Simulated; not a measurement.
The parent structure is CdI2 in the CdI2 type structure (space group P-3m1, No. 164; layered, stacked along the Cartesian z axis).

```
CdI2
1.0
    4.24228     0.00000     0.00000
   -2.12114     3.67393     0.00000
    0.00000     0.00000     6.82527
Cd I
1 2
Direct
  0.00000   0.00000   0.00000
  0.33333   0.66667   0.25350
  0.66667   0.33333   0.74650
```

Method: DFT with PBE-D3(BJ), PAW potentials and a 420 eV plane-wave cutoff, no SOC, earlier PAW set.

Base values:

- Band gap: 2.30 eV
- Density: 5.72 g/cm³

It is then changed as follows: the layers are restacked (two layers a cell, second turned by 180° and shifted by a/√3 one way, start P6_3mc; a/√3 is a third of the long diagonal of a hexagonal layer's cell, and shifts in brackets are in units of the in-plane vectors) and relaxed.

Starting cell:

```yaml
crystal:
  lattice:
    - [-2.12114, -3.67393, 0.00000]
    - [-2.12114, 3.67393, 0.00000]
    - [0.00000, 0.00000, -13.65055]
  atoms:
    - { symbol: I, position: [0.66667, 0.33333, 0.00000] }
    - { symbol: Cd, position: [0.00000, 0.00000, 0.87325] }
    - { symbol: I, position: [0.33333, 0.66667, 0.74650] }
    - { symbol: I, position: [0.66667, 0.33333, 0.50000] }
    - { symbol: Cd, position: [0.33333, 0.66667, 0.37325] }
    - { symbol: I, position: [0.00000, 0.00000, 0.24650] }
```

Estimate the effect on the gap character.

The gap character (in this cell's own zone, which can be folded) comes out as indirect, k = (0, 0.111, 0) in the run's primitive reciprocal basis → M.

What does the calculation give for the band gap after the change?

The band gap drops by 0.123 eV to 2.17 eV.

What happens to the energy relative to the base?

The energy is nearly the same.

Predict the new density.

The density is still 5.72 g/cm³.

Spin-orbit coupling, missing from the scalar runs, can matter with I. No phonon test of stability was made. k-point labels follow each cell's own Brillouin zone.
